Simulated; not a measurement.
The parent structure is GaAs in the zinc blende structure (space group F-43m, No. 216).

```
CELL_PARAMETERS angstrom
      0.00000     2.82948     2.82948
      2.82948     0.00000     2.82948
      2.82948     2.82948     0.00000
ATOMIC_POSITIONS crystal
  Ga 0.00000 0.00000 0.00000
  As 0.25000 0.25000 0.25000
```

Cartesian axes are those of the cell as printed.

The values are results of DFT with PBEsol, PAW potentials and a 420 eV plane-wave cutoff, scalar-relativistic without spin-orbit coupling, not measurements.

Base values:

| Item | Result |
|---|---|
| Valley order | Γ 0.42 eV; L along ⟨111⟩ 0.92 eV; a point along ⟨100⟩, about 1.0 Å⁻¹ from Γ 1.32 eV |
| Valence-band top at Γ | 0.00, 0.00, 0.00 eV |

The change: biaxial strain +0.42 %, plane normal [111], relaxed out of plane (Cartesian); in-plane vectors clamped, the third vector and the atoms free.

Q: What happens to the out-of-plane strain?

A: The out-of-plane strain amounts to -0.18 %.

Q: How does this affect the valley order?

A: The valley order (the lowest conduction-band minima on the path, energy above the VBM, named in the base's zone) becomes Γ 0.34 eV; L along [111] 0.82 eV; L along [1-1-1] 0.89 eV; a point along [001], about 1.0 Å⁻¹ from Γ 1.30 eV (base: Γ 0.42 eV; L along ⟨111⟩ 0.92 eV; a point along ⟨100⟩, about 1.0 Å⁻¹ from Γ 1.32 eV).

Q: How does this affect the in-plane stress?

A: The mean in-plane stress (compression positive) comes out as -0.7 GPa.

Q: How does this affect the valence-band top at Γ?

A: The valence-band top at Γ (three highest levels, from the VBM) changes from 0.00, 0.00, 0.00 eV to 0.00, -0.04, -0.04 eV.

The levels and masses belong to the bands next to the band gap. No phonon test of stability was made.
